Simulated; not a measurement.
Starting structure for the (001) surface of zinc-blende AlSb, β(4x2): three Al dimers (bottom of the slab: anion dimers, one H a dimer).

```yaml
crystal:
  lattice:
    - [17.60666, 0.00000, 0.00000]
    - [0.00000, 8.80333, 0.00000]
    - [0.00000, 0.00000, 28.50000]
  atoms:
    - { symbol: Sb, position: [0.00000, 0.08421, 0.34409] }
    - { symbol: Sb, position: [0.00000, 0.41579, 0.34409] }
    - { symbol: Sb, position: [0.25000, 0.08421, 0.34409] }
    - { symbol: Sb, position: [0.25000, 0.41579, 0.34409] }
    - { symbol: Sb, position: [0.50000, 0.08421, 0.34409] }
    - { symbol: Sb, position: [0.50000, 0.41579, 0.34409] }
    - { symbol: Sb, position: [0.75000, 0.08421, 0.34409] }
    - { symbol: Sb, position: [0.75000, 0.41579, 0.34409] }
    - { symbol: Al, position: [0.12500, 0.00000, 0.39097] }
    - { symbol: Al, position: [0.12500, 0.50000, 0.39097] }
    - { symbol: Al, position: [0.37500, 0.00000, 0.39097] }
    - { symbol: Al, position: [0.37500, 0.50000, 0.39097] }
    - { symbol: Al, position: [0.62500, 0.00000, 0.39097] }
    - { symbol: Al, position: [0.62500, 0.50000, 0.39097] }
    - { symbol: Al, position: [0.87500, 0.00000, 0.39097] }
    - { symbol: Al, position: [0.87500, 0.50000, 0.39097] }
    - { symbol: Sb, position: [0.12500, 0.25000, 0.44557] }
    - { symbol: Sb, position: [0.12500, 0.75000, 0.44557] }
    - { symbol: Sb, position: [0.37500, 0.25000, 0.44557] }
    - { symbol: Sb, position: [0.37500, 0.75000, 0.44557] }
    - { symbol: Sb, position: [0.62500, 0.25000, 0.44557] }
    - { symbol: Sb, position: [0.62500, 0.75000, 0.44557] }
    - { symbol: Sb, position: [0.87500, 0.25000, 0.44557] }
    - { symbol: Sb, position: [0.87500, 0.75000, 0.44557] }
    - { symbol: Al, position: [0.00000, 0.25000, 0.50018] }
    - { symbol: Al, position: [0.00000, 0.75000, 0.50018] }
    - { symbol: Al, position: [0.25000, 0.25000, 0.50018] }
    - { symbol: Al, position: [0.25000, 0.75000, 0.50018] }
    - { symbol: Al, position: [0.50000, 0.25000, 0.50018] }
    - { symbol: Al, position: [0.50000, 0.75000, 0.50018] }
    - { symbol: Al, position: [0.75000, 0.25000, 0.50018] }
    - { symbol: Al, position: [0.75000, 0.75000, 0.50018] }
    - { symbol: Sb, position: [0.00000, 0.00000, 0.55478] }
    - { symbol: Sb, position: [0.00000, 0.50000, 0.55478] }
    - { symbol: Sb, position: [0.25000, 0.00000, 0.55478] }
    - { symbol: Sb, position: [0.25000, 0.50000, 0.55478] }
    - { symbol: Sb, position: [0.50000, 0.00000, 0.55478] }
    - { symbol: Sb, position: [0.50000, 0.50000, 0.55478] }
    - { symbol: Sb, position: [0.75000, 0.00000, 0.55478] }
    - { symbol: Sb, position: [0.75000, 0.50000, 0.55478] }
    - { symbol: Al, position: [0.12500, 0.00000, 0.60939] }
    - { symbol: Al, position: [0.12500, 0.50000, 0.60939] }
    - { symbol: Al, position: [0.37500, 0.00000, 0.60939] }
    - { symbol: Al, position: [0.37500, 0.50000, 0.60939] }
    - { symbol: Al, position: [0.62500, 0.00000, 0.60939] }
    - { symbol: Al, position: [0.62500, 0.50000, 0.60939] }
    - { symbol: Al, position: [0.87500, 0.00000, 0.60939] }
    - { symbol: Al, position: [0.87500, 0.50000, 0.60939] }
    - { symbol: Sb, position: [0.12500, 0.25000, 0.66399] }
    - { symbol: Sb, position: [0.12500, 0.75000, 0.66399] }
    - { symbol: Sb, position: [0.37500, 0.25000, 0.66399] }
    - { symbol: Sb, position: [0.37500, 0.75000, 0.66399] }
    - { symbol: Sb, position: [0.62500, 0.25000, 0.66399] }
    - { symbol: Sb, position: [0.62500, 0.75000, 0.66399] }
    - { symbol: Sb, position: [0.87500, 0.25000, 0.66399] }
    - { symbol: Sb, position: [0.87500, 0.75000, 0.66399] }
    - { symbol: Al, position: [0.00000, 0.35568, 0.71396] }
    - { symbol: Al, position: [0.00000, 0.64432, 0.71396] }
    - { symbol: Al, position: [0.25000, 0.35568, 0.71396] }
    - { symbol: Al, position: [0.25000, 0.64432, 0.71396] }
    - { symbol: Al, position: [0.50000, 0.35568, 0.71396] }
    - { symbol: Al, position: [0.50000, 0.64432, 0.71396] }
    - { symbol: H, position: [0.00000, 0.01424, 0.28604] }
    - { symbol: H, position: [0.25000, 0.01424, 0.28604] }
    - { symbol: H, position: [0.50000, 0.01424, 0.28604] }
    - { symbol: H, position: [0.75000, 0.01424, 0.28604] }
```

These are PBE (plane waves to 420 eV, PAW) values and carry that method's errors.

Slab: 66 atoms, 12.2 Å thick at the start with caps and adatoms (thin: gaps and levels are the slab's own); k 2x3x1, smearing 0.025 eV, dipole-corrected; 16 atoms held, the rest relaxed; symmetry of the start imposed; no spin, no spin-orbit, no U. Held atoms (counted from 1): 17, 18, 19, 20, 21, 22, 23, 24, 25, 26, 27, 28, 29, 30, 31, 32.

Problem. Which atoms move most when this structure relaxes, how far, and what energy is gained?

Solution. the energy falls by 4.24 eV. It is one candidate, not shown to be the stable structure of the face. Moves over a fifth of the largest (Å, atoms counted from 1):

| atom | Δx | Δy | Δz |
|---|---|---|---|
| Al57 | -0.24 | -0.01 | -0.97 |
| Al61 | 0.24 | -0.01 | -0.97 |
| Al58 | -0.23 | -0.01 | -0.96 |
| Al62 | 0.23 | -0.01 | -0.96 |
| Al60 | 0.00 | -0.03 | -0.82 |
| Al59 | 0.00 | 0.00 | -0.81 |
| Sb54 | 0.38 | 0.06 | 0.17 |
| Sb56 | -0.38 | 0.06 | 0.17 |
| Sb53 | 0.39 | -0.06 | 0.12 |
| Sb55 | -0.39 | -0.06 | 0.12 |
| Sb2 | 0.01 | 0.17 | -0.35 |
| Sb4 | 0.00 | 0.16 | -0.35 |
| Sb6 | -0.01 | 0.17 | -0.35 |
| Sb8 | 0.00 | 0.17 | -0.34 |
| H63 | 0.03 | 0.23 | 0.02 |
| H65 | -0.03 | 0.23 | 0.02 |
| H66 | 0.00 | 0.23 | 0.04 |
| H64 | 0.00 | 0.21 | 0.03 |

Path of the relaxation:

```tsv
step	E − E_final (eV)
1	4.237
2	1.922
3	0.864
4	0.331
5	0.096
6	0.015
8	0.011
10	0.000
```
